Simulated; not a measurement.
**Response to strain in AlP**

Take AlP in the zinc blende structure (space group F-43m, No. 216) as the base.

```yaml
crystal:
  lattice:
    - [0.00000, 2.75388, 2.75388]
    - [2.75388, 0.00000, 2.75388]
    - [2.75388, 2.75388, 0.00000]
  atoms:
    - { symbol: P, position: [0.25000, 0.25000, 0.25000] }
    - { symbol: Al, position: [0.00000, 0.00000, 0.00000] }
```

Cartesian axes are those of the cell as printed.

Strains are applied to the cell and any free atomic positions relax; under biaxial strain the out-of-plane vector relaxes too.

Computed with PBE (plane waves to 420 eV, PAW, no spin-orbit coupling).

Candidates:
(a) uniaxial strain ε_zz = +0.81 %
(b) biaxial strain +1.86 %, plane normal [001], relaxed out of plane
(c) biaxial strain +0.78 %, plane normal [111], relaxed out of plane
(d) uniaxial strain ε_yy = +2.12 %
(e) tensor shear ε_xz = −1.01 %

Before the change:

```
Item                  Result
-------------------  -------
Smallest direct gap  3.09 eV
```

Question: Order them by smallest direct gap, lowest first.

Answer: (b) biaxial strain +1.86 %, plane normal [001], relaxed out of plane (2.81 eV), (d) uniaxial strain ε_yy = +2.12 % (2.87 eV), (c) biaxial strain +0.78 %, plane normal [111], relaxed out of plane (2.92 eV), (e) tensor shear ε_xz = −1.01 % (2.98 eV), (a) uniaxial strain ε_zz = +0.81 % (3.00 eV)

Whether these cells are dynamically stable was not tested.

The program is a code for electronic structure.
